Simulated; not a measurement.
Start of a relaxation of rock-salt TiN (1 1 1) on 3C silicon carbide (1 1 1) (film strained to the substrate, faces as cut), prepared with a machine-learned potential:

```yaml
crystal:
  lattice:
    - [3.09713, 0.00000, -0.09255]
    - [1.54856, 2.68219, -0.02215]
    - [-1.61226, -0.65134, 25.16331]
  atoms:
    - { symbol: C, position: [0.75025, 0.57123, 0.01888] }
    - { symbol: C, position: [0.15521, 0.92008, 0.12039] }
    - { symbol: C, position: [0.56494, 0.26533, 0.22064] }
    - { symbol: C, position: [0.98489, 0.60520, 0.32137] }
    - { symbol: C, position: [0.39751, 0.94895, 0.42212] }
    - { symbol: C, position: [0.79210, 0.30351, 0.52400] }
    - { symbol: Si, position: [0.80269, 0.58251, 0.09240] }
    - { symbol: Si, position: [0.21282, 0.92863, 0.19503] }
    - { symbol: Si, position: [0.63290, 0.26855, 0.29586] }
    - { symbol: Si, position: [0.04662, 0.61180, 0.39645] }
    - { symbol: Si, position: [0.44252, 0.96369, 0.49644] }
    - { symbol: Si, position: [0.81241, 0.32988, 0.59529] }
    - { symbol: N, position: [0.20696, 0.64492, 0.62270] }
    - { symbol: N, position: [0.91766, 0.84424, 0.73484] }
    - { symbol: N, position: [0.30877, 0.19541, 0.83016] }
    - { symbol: N, position: [0.70025, 0.54623, 0.92310] }
    - { symbol: Ti, position: [0.23966, 0.16362, 0.69491] }
    - { symbol: Ti, position: [0.61291, 0.52103, 0.78518] }
    - { symbol: Ti, position: [0.00682, 0.87117, 0.87989] }
    - { symbol: Ti, position: [0.39308, 0.22934, 0.97912] }
```

Computed with PBE (plane waves to 420 eV, PAW). Spin–orbit coupling is left out; the runs are not spin-polarised. Its k-point mesh 12×12×1, Fermi–Dirac width 0.05 eV.

Held fixed: cell quantities a, b, gamma; free forces relaxed under 0.04 eV/Å.

Task: What does it relax into, and how much energy is released?

Result: The energy falls by 0.852 eV, and the end has space group P1.

```yaml
crystal:
  lattice:
    - [3.09550, -0.00018, -0.13656]
    - [1.54514, 2.68180, -0.11473]
    - [-1.95358, -1.31641, 25.67531]
  atoms:
    - { symbol: C, position: [0.77630, 0.49400, 0.02376] }
    - { symbol: C, position: [0.17505, 0.89325, 0.12215] }
    - { symbol: C, position: [0.57434, 0.29213, 0.22111] }
    - { symbol: C, position: [0.97383, 0.69106, 0.32009] }
    - { symbol: C, position: [0.37338, 0.08997, 0.41905] }
    - { symbol: C, position: [0.77295, 0.48899, 0.51810] }
    - { symbol: Si, position: [0.82480, 0.54331, 0.09688] }
    - { symbol: Si, position: [0.22420, 0.94221, 0.19590] }
    - { symbol: Si, position: [0.62370, 0.34115, 0.29488] }
    - { symbol: Si, position: [0.02323, 0.74009, 0.39383] }
    - { symbol: Si, position: [0.42263, 0.13897, 0.49274] }
    - { symbol: Si, position: [0.82189, 0.53756, 0.59120] }
    - { symbol: N, position: [0.16789, 0.88334, 0.61007] }
    - { symbol: N, position: [0.92030, 0.63641, 0.73874] }
    - { symbol: N, position: [0.31766, 0.03346, 0.83484] }
    - { symbol: N, position: [0.71090, 0.42623, 0.92466] }
    - { symbol: Ti, position: [0.22619, 0.94240, 0.69761] }
    - { symbol: Ti, position: [0.61929, 0.33497, 0.78700] }
    - { symbol: Ti, position: [0.01537, 0.73100, 0.88137] }
    - { symbol: Ti, position: [0.41707, 0.13480, 0.98479] }
```
